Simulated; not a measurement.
We consider KSrH₃ (model structure, started from the KMgH3 type, Pm-3m, No. 221, 5 atoms in the cell), described by dielectric-dependent PBEsol hybrid (PAW).

Numerical settings: plane-wave cutoff 460 eV, 6×6×6 k mesh, Fermi–Dirac smearing 0.01 eV, exact-exchange fraction 0.317 as found, scalar-relativistic PAW data made under PBE.

Cell (relaxed with PBEsol):

```cif
data_H3KSr
_chemical_formula_sum 'K1 Sr1 H3'
_space_group_name_H-M_alt 'P 1'
_space_group_IT_number 1
_cell_length_a 4.71935
_cell_length_b 4.71935
_cell_length_c 4.71935
_cell_angle_alpha 90.000
_cell_angle_beta 90.000
_cell_angle_gamma 90.000
loop_
_space_group_symop_operation_xyz
  'x, y, z'
loop_
_atom_site_label
_atom_site_type_symbol
_atom_site_fract_x
_atom_site_fract_y
_atom_site_fract_z
_atom_site_occupancy
K1 K 0.00000 0.00000 0.00000 1
Sr1 Sr 0.50000 0.50000 0.50000 1
H1 H 0.50000 0.00000 0.50000 1
H2 H 0.00000 0.50000 0.50000 1
H3 H 0.50000 0.50000 0.00000 1
```

### Question
Estimate the band gap, smallest direct gap on the k points sampled and Γ–Γ gap that the calculation returns.

### Answer

band gap: 4.82 eV (on the SCF k mesh)
smallest direct gap on the k points sampled: 4.91 eV
Γ–Γ gap: 9.93 eV

Note: the relaxation could raise the start's symmetry but not lower it, so the cell can be a saddle point.

Spin–orbit coupling is not included.

Computed values are for the static lattice.

It cost about 2.6 core-minutes (a rough figure) of CPU time.

A model structure was made by putting elements into a prototype or built by hand; it is no filed structure, need not be a known phase, and can be a saddle point held by its symmetry.
